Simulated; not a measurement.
Consider a periodic stack without vacuum, cubic SrTiO3 (0 0 1) on zinc-blende GaP (0 0 1) (film strained to the substrate, started from cuts of the bulks and a machine-learned relaxation; slabs Ga5P6 and Sr3Ti3O9, which can lie off the formulas): substrate slab Ga5P6, film Sr3Ti3O9, surface cells [[1, 0], [1, 1]] and [[0, 1], [-1, 0]], film strained by -1.1 and -1.1 %, outermost planes P/P and OTi/OSr as cut, which need not be the usual terminations and can put a slab off its formula. Its start:

```
CELL_PARAMETERS angstrom
      3.89423     0.00000    -0.01730
      0.00000     3.89423    -0.00249
     -1.09933    -0.66706    28.48061
ATOMIC_POSITIONS crystal
  Ga 0.04070 0.04033 0.19493
  Ga 0.50415 0.52327 0.09734
  Ga 0.09763 0.07959 0.38805
  Ga 0.57063 0.55672 0.29122
  Ga 0.62419 0.61797 0.48700
  P  0.01518 0.53217 0.14813
  P  0.39510 0.01551 0.05127
  P  0.08518 0.56982 0.33928
  P  0.55577 0.04824 0.24336
  P  0.13972 0.55816 0.53254
  P  0.61193 0.10118 0.43511
  Sr 0.66158 0.76915 0.67716
  Ti 0.12007 0.24572 0.60203
  O  0.65893 0.22525 0.60705
  O  0.16936 0.75341 0.58497
  O  0.17687 0.28715 0.66797
  Sr 0.71770 0.79993 0.81972
  Ti 0.18977 0.28690 0.74690
  O  0.68850 0.28894 0.74083
  O  0.18519 0.79028 0.73983
  O  0.21106 0.30273 0.81129
  Sr 0.80868 0.80158 0.96587
  Ti 0.24907 0.30766 0.89072
  O  0.73476 0.31633 0.88299
  O  0.23059 0.81429 0.88304
  O  0.25347 0.33156 0.95455
```

The start was prepared with a machine-learned potential, and the result is one local minimum, with the in-plane cell held and forces under 0.04 eV/Å; the film can end far from its bulk form.

Calculation: PBE (plane waves to 420 eV, PAW). Spin–orbit coupling is left out; the runs are not spin-polarised; PBE gaps are too small against experiment. Its k-point mesh 6×6×1, Fermi–Dirac width 0.05 eV.

Predict the relaxed interface.


* **period**: 28.66 Å
* **heights between the nearest atoms of the two slabs at the two interfaces**: 1.59 and 2.69 Å
* **P–Sr contacts across the interfaces within 1.22 times the sum of covalent radii**: 2, mean 3.32 Å
* **P–Ti contacts across the interfaces within 1.22 times the sum of covalent radii**: 1, mean 2.52 Å
* **O–P contacts across the interfaces within 1.22 times the sum of covalent radii**: 1, mean 1.71 Å
